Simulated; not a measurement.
# Effective masses and thermopower of AlAs under load (space group Imm2)

Consider the following.

```yaml
crystal:
  lattice:
    - [-0.02347, 2.81543, 2.85958]
    - [2.81543, -0.02347, 2.85958]
    - [2.79197, 2.79197, 0.00000]
  atoms:
    - { symbol: Al, position: [0.00120, 0.00120, 0.99880] }
    - { symbol: As, position: [0.74880, 0.74880, 0.75120] }
```

All values below come from r2SCAN with spin-orbit coupling, rigid bands (plane waves, PAW). Condition of this run: uniaxial stress along [110] of 2 GPa (compression positive) (the target of the relaxation). How the cell was made: cell and atoms relaxed with r2SCAN, then loaded as said.

The band gap comes out as 1.61 eV. The electron conductivity mass (300 K, dilute) is 0.38 (x), 0.38 (y), 0.26 (z) mₑ. The hole conductivity mass (300 K, dilute) is 0.36 (x), 0.36 (y), 0.60 (z) mₑ, the effective density of states N_c (300 K) is 1.2e19 cm⁻³ and the effective density of states N_v (300 K) comes out as 1.0e19 cm⁻³. The density-of-states mass, electrons is 0.61 mₑ, the density-of-states mass, holes is 0.56 mₑ and the Seebeck coefficient, n-type 1e19 cm⁻³, 300 K is -246 μV/K. The best n-type power factor at 300 K for τ = 10 fs (best axis; densities from 1e16 to 1e21 cm⁻³ tried, whether or not they can be reached) comes out as 7.6 μW/(cm·K²) at 1e20 cm⁻³ and the Seebeck coefficient, p-type 1e19 cm⁻³, 300 K comes out as 254 μV/K. The best p-type power factor at 300 K for τ = 10 fs (best axis; densities from 1e16 to 1e21 cm⁻³ tried, whether or not they can be reached) is 10.6 μW/(cm·K²) at 3e20 cm⁻³.

Rigid bands; masses and Seebeck coefficients take one relaxation time τ for all states and one kind of carrier; polarons and phonon drag are left out.
